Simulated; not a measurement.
**A computed series for KNbO3: pressure series**

The reference is KNbO$_{3}$ (space group P4mm, No. 99).

```cif
data_KNbO3
_chemical_formula_sum 'Nb1 K1 O3'
_space_group_name_H-M_alt 'P 1'
_space_group_IT_number 1
_cell_length_a 3.97534
_cell_length_b 3.97534
_cell_length_c 4.10753
_cell_angle_alpha 90.000
_cell_angle_beta 90.000
_cell_angle_gamma 90.000
loop_
_space_group_symop_operation_xyz
  'x, y, z'
loop_
_atom_site_label
_atom_site_type_symbol
_atom_site_fract_x
_atom_site_fract_y
_atom_site_fract_z
_atom_site_occupancy
Nb1 Nb 0.50000 0.50000 0.45237 1
K1 K 0.00000 0.00000 0.93526 1
O1 O 0.50000 0.50000 0.90159 1
O2 O 0.50000 0.00000 0.40839 1
O3 O 0.00000 0.50000 0.40839 1
```

Cell and atoms are relaxed at each pressure.

Level of theory: r2SCAN, no SOC.

Candidates:
(a) pressure −2 GPa
(b) pressure 9 GPa
(c) pressure −1 GPa

Base values:

The width of the top valence band comes out as 1.43 eV.

Problem. Order them by width of the top valence band, lowest first.

Solution. (b) pressure 9 GPa (1.29 eV), (c) pressure −1 GPa (1.44 eV), (a) pressure −2 GPa (1.49 eV)

The levels and masses belong to the bands next to the band gap. Load acts through the strain it causes; cell and atoms are relaxed under it. No phonon test of stability was made. Competing high-pressure phases were not computed. This is not the structure that KNbO3 has at room temperature and ambient pressure.
